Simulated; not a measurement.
The reference is Cu in the fcc (Cu type) structure (space group Fm-3m, No. 225).

```xyz
1
Lattice="0.0000 1.8144 1.8144 1.8144 0.0000 1.8144 1.8144 1.8144 0.0000" Properties=species:S:1:pos:R:3 pbc="T T T"
Cu     0.0000     0.0000     0.0000
```

The other end (x = 1) is Ni in the fcc (Cu type) structure (space group Fm-3m, No. 225; ferromagnetic): 10.89 Å³/atom, gap zero.

Calculations: PBE (PAW; 420 eV plane waves; scalar-relativistic without spin-orbit coupling), earlier PAW set.

Base values:

| Quantity | Result |
|---|---|
| Volume per atom | 11.95 Å³ |
| Largest site moment | 0.00 μB |
| Band gap | zero |

Now apply this change: a fraction x = 0.75 of the Cu sites is given to Ni, ordered in a cell of 4 atoms (starting symmetry Pmmm) and fully relaxed.

Starting cell:

```
CELL_PARAMETERS angstrom
      0.00000    -1.77346    -1.77346
     -3.54692     0.00000     0.00000
      0.00000     3.54692    -3.54692
ATOMIC_POSITIONS crystal
  Cu 0.00000 0.00000 0.00000
  Ni 0.50000 0.50000 0.75000
  Ni 0.00000 0.00000 0.50000
  Ni 0.50000 0.50000 0.25000
```

Problem. What does the calculation give for the volume per atom, mixing energy, largest site moment and band gap after the change?

Solution. The volume per atom drops by 0.821 Å³, from 11.95 Å³ to 11.12 Å³; the mixing energy comes out as +0.03 eV/atom (to 0.01 eV only: unlike meshes or grids); the largest site moment goes from zero to 0.59 μB; the band gap remains zero.

The magnetic state is the one reached from the starting moments; the real material's order can differ, and small cells can't hold many antiferromagnetic ones. These are small ordered cells, not random alloys; other orderings at the same x differ. No phonon test of stability was made. Spin-polarised in the final run: CuNi3 and Ni; the other runs are not.
